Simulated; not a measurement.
The parent structure is K$_{3}$P (space group P6_3/mmc, No. 194; a = 5.675 Å, c = 10.034 Å).

Modification: a hydrostatic pressure of 15 GPa.

Levels (PAW): r2SCAN (500 eV, without spin-orbit coupling); HSE06 (420 eV, no spin-orbit coupling).

The geometry is relaxed with r2SCAN.

| Property | Result |
|---|---|
| r2SCAN lowest conduction level above the VBM at special points | Γ 1.10 eV; K 1.70 eV; M 1.97 eV |

### Question
Predict the lowest conduction level above the VBM at special points from HSE06.

### Answer
The lowest conduction level above the VBM at special points goes from Γ 1.10 eV; K 1.70 eV; M 1.97 eV to Γ 1.55 eV; K 2.32 eV; M 2.58 eV.

Single points use the geometry relaxed with r2SCAN. Their cutoffs differ, which shifts pressures a little. The hybrid gap comes from the SCF mesh plus the semilocal run's edge points and a few special points and is an upper bound. The levels and masses belong to the bands next to the band gap. Load acts through the strain it causes; cell and atoms are relaxed under it. Whether these cells are dynamically stable was not tested. Competing high-pressure phases were not computed.
